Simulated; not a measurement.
Step 1 of the relaxation of Hf on the Zr site in polar orthorhombic ZrO2, charge 0: positions (Å) and forces (eV/Å). Calculation: PBE, PAW (plane waves to 420 eV). 2×2×2 shifted k-points, no spin polarisation. The relaxation began from host sites, with small random moves.

```
96
Lattice="10.6476 0.0000 0.0000 0.0000 10.1959 0.0000 0.0000 0.0000 10.2564" Properties=species:S:1:pos:R:3:forces:R:3 pbc="T T T"
Hf     0.1736     1.3263     1.3811   -0.0655    0.3322   -0.5664
Zr     2.5485     1.3210     3.8924   -0.6466    0.7428    0.4180
Zr     2.8498     3.7407     1.3839   -0.2664    0.0265   -0.9017
Zr     5.1573     3.7513     3.8928    0.3116   -0.2980    0.2103
O      0.6913     0.3750     3.1766    0.0612   -0.2916   -0.0450
O      1.2145     2.6774     0.0897   -0.3335    0.3284   -0.5111
O      1.5073     2.7154     2.5860   -0.4304   -0.4388    0.6330
O      1.9383     0.2758     0.5622   -0.4756    0.8618   -0.0169
O      3.3757     4.7681     3.1442    0.2848   -0.0170    0.2285
O      3.8651     2.3673     0.0482   -0.0762   -0.0065    0.1424
O      4.1289     2.3710     2.6225    0.1064    0.0435    0.1418
O      4.5967     4.7619     0.5897    0.3177    0.1862    0.0402
Zr     0.1588     1.3603     6.4517   -0.0675   -0.4639    0.0116
Zr     2.4536     1.3918     9.0084    0.5712   -0.6989    0.0528
Zr     2.8302     3.7502     6.4572    0.0291   -0.1918   -0.1165
Zr     5.1626     3.7505     9.0265   -0.0934   -0.3047   -0.0066
O      0.6951     0.2815     8.2567    0.3907    0.4327    0.0575
O      1.2005     2.7170     5.1820    0.0107    0.1862   -0.0731
O      1.4590     2.7314     7.7412   -0.2081    0.1104    0.1781
O      1.9442     0.3369     5.7064    0.1551   -0.1662    0.0530
O      3.3885     4.7593     8.2790   -0.1671    0.2467   -0.0026
O      3.8587     2.3730     5.1900    0.0824    0.0563   -0.1131
O      4.1138     2.3733     7.7538   -0.0333    0.0617   -0.0827
O      4.6036     4.7652     5.7036   -0.0231    0.0186    0.0319
Zr     0.1578     6.4518     1.3368    0.8243    0.2181    0.1644
Zr     2.4941     6.4533     3.9011   -0.0813    0.2743   -0.1941
Zr     2.8408     8.8839     1.2906    0.1495   -1.0436    0.4681
Zr     5.1614     8.8363     3.9012    0.1793    0.1574   -0.0472
O      0.7289     5.4243     3.1481   -0.2540   -0.1434   -0.0009
O      1.2073     7.8274     0.0486    0.0750   -0.3685    0.0852
O      1.4617     7.8150     2.6209   -0.0920    0.3433   -0.1502
O      1.9464     5.4348     0.5882   -0.1893   -0.1241   -0.1083
O      3.3749     9.8629     3.1461    0.1194   -0.2472   -0.1855
O      3.8736     7.4675     0.0544   -0.0740   -0.0155   -0.1426
O      4.1285     7.4671     2.6171    0.0376    0.0462    0.1203
O      4.6057     9.8697     0.5906   -0.0699   -0.1474   -0.0273
Zr     0.1653     6.4553     6.4659    0.0283    0.3148   -0.5170
Zr     2.4934     6.4571     9.0273    0.4777   -0.0547    0.1792
Zr     2.8232     8.8338     6.4628    0.0837    0.3777   -0.0368
Zr     5.1630     8.8329     9.0186    0.1219    0.4865   -0.1826
O      0.7199     5.4210     8.2741    0.1546    0.3329   -0.0927
O      1.2089     7.8294     5.1801   -0.2801   -0.0371   -0.0699
O      1.4583     7.8259     7.7392   -0.1184   -0.3845    0.1566
O      1.9473     5.4296     5.7068   -0.1642    0.0479    0.1839
O      3.3868     9.8565     8.2794   -0.1995    0.2129    0.0912
O      3.8677     7.4619     5.1827    0.0469    0.0682    0.0346
O      4.1222     7.4721     7.7392   -0.0634   -0.1386    0.0427
O      4.6108     9.8630     5.7101   -0.1727   -0.0861   -0.1334
Zr     5.4792     1.3597     1.3281    0.5388   -0.1726   -0.0592
Zr     7.8682     1.3475     3.8550   -1.0077    0.1883    0.5886
Zr     8.1469     3.8030     1.3271   -0.0772   -1.1308    0.1297
Zr    10.4398     3.7417     3.9334    1.1477    0.0676   -0.1422
O      6.0534     0.3331     3.1522   -0.2135   -0.0998    0.1332
O      6.5285     2.7268     0.0643    0.2043    0.1151   -0.0345
O      6.7868     2.7297     2.6262    0.1565    0.1911   -0.1449
O      7.2577     0.3118     0.6406    0.1989    0.1710   -0.3246
O      8.7137     4.7601     3.1488   -0.2456    0.3775   -0.0383
O      9.2285     2.3327     0.0768   -0.1365    0.5874    0.4059
O      9.4452     2.4059     2.6695    0.1771   -0.5498   -0.7303
O      9.9040     4.8194     0.5667   -0.0489   -0.5216   -0.1233
Zr     5.4820     1.3616     6.4539    0.3836   -0.2154    0.2566
Zr     7.8609     1.3777     9.0621   -0.3814   -0.7346   -0.4228
Zr     8.1515     3.7404     6.4657   -0.2818   -0.3614    0.1442
Zr    10.5184     3.7864     9.0460   -0.4469   -1.0802   -0.0414
O      6.0483     0.3278     8.2689    0.0201   -0.0300    0.1603
O      6.5201     2.7227     5.1888    0.1064    0.1040   -0.1482
O      6.7822     2.7333     7.7521    0.1015   -0.0077    0.1245
O      7.2702     0.3258     5.7158    0.0385    0.0524   -0.2321
O      8.6985     4.7682     8.2758    0.2411   -0.0578    0.1706
O      9.1943     2.3653     5.1841   -0.1448    0.1198    0.1296
O      9.4525     2.3712     7.7445    0.1059    0.4054    0.3037
O      9.9316     4.7633     5.7188   -0.1221    0.1041    0.0991
Zr     5.4884     6.4567     1.3373   -0.4111    0.1831   -0.2105
Zr     7.8188     6.4458     3.8896   -0.1348    0.1868    0.4213
Zr     8.1661     8.7927     1.3604   -0.5636    0.9034   -1.0538
Zr    10.4694     8.8494     3.8361    0.4498   -0.1175    1.1835
O      6.0456     5.4374     3.1440    0.0853   -0.1068    0.0757
O      6.5356     7.8260     0.0548   -0.0404   -0.1870    0.0371
O      6.7803     7.8202     2.6115    0.0532   -0.2389    0.2862
O      7.2583     5.4362     0.5860    0.0279    0.1087   -0.0324
O      8.6663     9.8434     3.1098    0.6473    0.0183    0.4530
O      9.1877     7.4772     0.0614    0.1380   -0.3842   -0.1256
O      9.4504     7.4734     2.6137   -0.2127   -0.2678    0.0728
O      9.9585     9.8317     0.6227   -0.0317    0.1246    0.1001
Zr     5.4929     6.4468     6.4602   -0.0752    0.1213    0.0023
Zr     7.8254     6.4611     9.0196   -0.1896    0.1289   -0.1679
Zr     8.1431     8.8348     6.4542    0.0412    0.6419    0.1434
Zr    10.4940     8.7822     9.0290   -0.2474    1.1242   -0.1195
O      6.0499     5.4371     8.2780   -0.0167   -0.0395    0.0627
O      6.5339     7.8176     5.1844   -0.0964   -0.0782   -0.1281
O      6.7811     7.8147     7.7456    0.0164   -0.0572    0.0169
O      7.2628     5.4219     5.7171    0.0759    0.0654   -0.1675
O      8.7116     9.8689     8.2701   -0.1094    0.0370    0.2569
O      9.1803     7.4702     5.1813    0.1581   -0.1284   -0.1941
O      9.4382     7.4673     7.7537    0.0638   -0.3239   -0.0850
O      9.9171     9.8656     5.7131    0.0850   -0.0824   -0.4331
```

The cell's energy here lies 0.63 eV above the relaxed end, reached after 7 steps.
